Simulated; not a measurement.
Consider SrTiO₃ in the cubic perovskite structure (space group Pm-3m, No. 221; a = 3.936 Å). Axes: x, y, z lie along the cube axes.

It is then changed as follows: uniaxial stress, 8 GPa compression along z; all other stress components relax to zero.

Levels (PAW): PBE (420 eV, spin-orbit coupling left out); r2SCAN (500 eV, scalar-relativistic without spin-orbit coupling); HSE06 (420 eV, spin-orbit coupling left out); PBE+SOC (420 eV, spin-orbit coupling included).

One geometry, relaxed with PBE, under each level:

```tsv
level	band gap	lowest conduction level above the VBM at special points	pressure
PBE	1.82 eV	Γ 1.82 eV; Z 2.00 eV; X 2.02 eV; R 3.65 eV	2.66 GPa
r2SCAN	[?]	[?]	[?]
HSE06	3.27 eV	Γ 3.27 eV; Z 3.49 eV; X 3.48 eV	–
PBE+SOC	1.81 eV	Γ 1.81 eV; Z 2.00 eV; X 2.01 eV; R 3.64 eV	2.66 GPa
```

### Question
Give the withheld r2SCAN results.

### Answer

- r2SCAN, band gap: 2.19 eV
- r2SCAN, lowest conduction level above the VBM at special points: Γ 2.19 eV; Z 2.37 eV; X 2.38 eV; R 3.99 eV
- r2SCAN, pressure: -1.38 GPa

Single points use the geometry relaxed with PBE. Their cutoffs differ, which shifts pressures a little. HSE06 gaps are upper bounds (no full band path). The spin-orbit shifts are approximate. Load acts through the strain it causes; cell and atoms are relaxed under it. Beyond what the load breaks, stability against distortions was not tested. The runs without spin-orbit coupling are not spin-polarised. Many cubic perovskites are stable only at high temperature; tilts and polar distortions were not tested. Labels are those of the standard path for the cell's own space group.
